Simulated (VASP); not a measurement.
**HfC: transverse stress against strain**

HfC (rock salt, Fm-3m, 12.546 Å³/atom and stress up to 0.09 GPa in the relaxed cell, cube axes along x, y and z) under an equal strain ε along x and y, with z held. PBE in VASP (plane waves, PAW), 600 eV, 16×16×16 Γ-centred mesh, Methfessel-Paxton smearing 0.10 eV; ions are relaxed, or left where forces stay under 0.02 eV/Å, within the symmetry of each cell. Stress is positive for a compressed cell.

Here s stands for strain and y for stress zz.

| strain (%) | stress zz (GPa) |
|---|---|
| -1.50 | 3.33 |
| -1.00 | 2.18 |
| -0.50 | 1.04 |
| 0.00 | -0.09 |
| 0.50 | -1.19 |
| 1.00 | -2.25 |
| 1.50 | -3.26 |
| 3.00 | ? |

Question: Fit y against s with a straight line, and predict the withheld value at s = 3.00.

Answer: Means: s 0, y -0.034. About the means, the sum of products is -15.430 and the sum of squares of s is 7.0000; the slope is their ratio. Least squares gives y = -0.034 - 2.2043·s. Residuals (row less fit): 0.058, 0.010, -0.028, -0.056, -0.054, -0.012, 0.080; standard error 0.058 (degrees of freedom: 5). The slope gives the elastic constant 2C12 = about 220 GPa. At the withheld row, y = -0.034 - 2.2043 × 3.0 = -6.647 GPa. The calculation gives -6.02 GPa, 0.627 GPa above the prediction (6.7 % of the range of y in the table, the withheld value included). The row lies outside the fitted rows, so this is an extrapolation. From the scatter of the fitted rows alone, a prediction at this place has a standard error of 0.090 GPa, so the miss is 7.0 times that.

A polynomial of degree 2 through the 12 other runs of the series gives -6.18 there, so most of the miss is curvature that the fit leaves out. In a metal these values are sensitive to mesh and smearing; energies are taken to zero smearing, stresses follow the free energy. Rows are the converged runs of the series near zero and its far end, less any whose ions stayed unrelaxed beside relaxed ones; series whose fitted rows scatter by over a few per cent of the range, as at a crossing or softening among them, aren't shown in this form. Most that stay on the fit to the last digits aren't either.
